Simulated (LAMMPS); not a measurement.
Pressure dependence of KCl (rock salt) at 630 K, from the crystal.

Level of theory: classical MD, rigid Lennard-Jones ions of Joung and Cheatham, J. Phys. Chem. B 112, 9020 (2008), set for SPC/E water, PPPM sums, 10 Å cutoff with tail terms (LAMMPS).

| P (GPa) | state | volume | coordination number of Cl by K |
|---|---|---|---|
| 0 | crystal; no diffusion seen in 30 ps | 33.90 ± 0.01 Å³/atom | 6.00 (counted to 4.38 Å) |
| 2 | crystal; no diffusion seen in 30 ps | 31.131 ± 0.003 Å³/atom | 6.00 (counted to 4.30 Å) |
| 5 | crystal; no diffusion seen in 30 ps | 28.817 ± 0.004 Å³/atom | 6.00 (counted to 4.10 Å) |

Caution: the potential ionic pair potential joung2008 is fitted for ions in water and for crystals near room temperature.

Caution (rows 2; 5): a run this short can hold a crystal over, or a liquid under, the potential's own melting point, which these runs don't give. It can also hold the starting structure: real KCl goes over from rock salt to the eight-coordinate CsCl structure within this pressure range, so the rock salt at 5 GPa is metastable for the real material, and its coordination number of 6 doesn't show which structure is stable.

Estimate the isothermal bulk modulus at zero pressure. A parabola P(ln V) through the three points gives −dP/d ln V = 15 GPa at zero pressure.

States go by the mean squared displacement: a species diffuses where it passes 1.5 Å², still rises and gives D over 1e-6 cm²/s; a crystal has left its structure where atoms lie 0.35 Å off their sites on average or a cubic box changes its shape by 3 %, or the axial ratios of another lie 8 % off the starting cell's, which the potential's own relaxation can also do.

Uncertainties are statistical and leave out the potential's own error.
